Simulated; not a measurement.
Pressure series in SnSe

Take SnSe in the GeS type structure (space group Pnma, No. 62; a = 11.230 Å, b = 4.112 Å, c = 4.237 Å) as the base.

Cell and atoms are relaxed at each pressure.

Level of theory: PBEsol-D3(BJ) (plane waves to 420 eV, PAW, spin-orbit coupling left out).

Computed cases, in order: 0 GPa (base); pressure 3 GPa; pressure 7 GPa; pressure 15 GPa; pressure 30 GPa; pressure 50 GPa; pressure 75 GPa.

Question: Between which two neighbouring cases does the band gap open or close?

Answer: Between 0 GPa (base) (0.21 eV) and pressure 3 GPa (zero). The whole series: 0 GPa (base): 0.21 eV; pressure 3 GPa: zero; pressure 7 GPa: zero; pressure 15 GPa: zero; pressure 30 GPa: zero; pressure 50 GPa: zero; pressure 75 GPa: zero.

The mesh was chosen for an insulator and is coarse for the gapless case. From pressure 75 GPa on, the axis ratios lie over 15 % from the base's, so the cell there is far from its starting form. Load acts through the strain it causes; cell and atoms are relaxed under it. Stability against distortions was not tested. No other phases were tried under pressure. All final runs are without spin polarisation. Between pressure 3 GPa and pressure 7 GPa the symmetry rises from Pnma to Cmcm, as the atoms shift gradually onto more symmetric positions; the cells from 7 GPa on are all Cmcm. The program warned that a D3 coordination switch lies within reach, so dispersion energies are less smooth here. A zero or small gap of SnSe can be the functional's error rather than a property of the material.

The program is a quantum-chemistry and plane-wave code.
